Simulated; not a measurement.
An input (PBEsol, PAW, cutoff 420 eV, without spin-orbit coupling):

Input:
```yaml
crystal:
  lattice:
    - [2.8118479563, 0, 0]
    - [-1.4059239782, 2.4351317618, 0]
    - [0, 0, 12.5991513331]
  atoms:
    - { symbol: Al, position: [0.3333333333, 0.6666666667, 0.75] }
    - { symbol: Al, position: [0.6666666667, 0.3333333333, 0.25] }
    - { symbol: Cr, position: [0.3333333333, 0.6666666667, 0.0843703645] }
    - { symbol: Cr, position: [0.6666666667, 0.3333333333, 0.5843703645] }
    - { symbol: Cr, position: [0.6666666667, 0.3333333333, 0.9156296355] }
    - { symbol: Cr, position: [0.3333333333, 0.6666666667, 0.4156296355] }
    - { symbol: C, position: [0, 0, 0] }
    - { symbol: C, position: [0, 0, 0.5] }
basis: { ecutwfc: 420, ecutrho_ratio: 4, xc_grid: 2, fft_grid_basis: typed }
kpoints: { mp_grid: { grid: [19, 19, 4] } }
hamiltonian:
  xc: pbesol
  dispersion: none
  pseudopotentials: { kind: paw }
scf: { occupations: { method: fermi_dirac, width: 0.05 } }
relax: { f_tol: 0.005, max_steps: 50, cell: { stress_tol: 0.01, sigma_target: [0, 0, 5, 0, 0, 0] } }
output: { forces: true, stress: true }
checkpoint: { write: state.ck, write_every: 1000 }
```

**Question.** Which symmetry and how many k-points will the program report, and about how many plane waves at Γ?

**Answer.** Space group P63/mmc (ITA 194) with 24 operations, k-points 120 of 1444, and 1699 plane waves at Γ.

Load acts through the strain it causes; cell and atoms are relaxed under it. sigma_target is in GPa, compression positive, in the order xx, yy, zz, yz, xz, xy. Stability under load was not tested beyond the relaxation. All final runs are without spin polarisation. The input cell is that of unloaded AlCr₂C (space group P6_3/mmc, No. 194; non-magnetic), and the relaxation starts from it under uniaxial stress, 5 GPa compression along z.
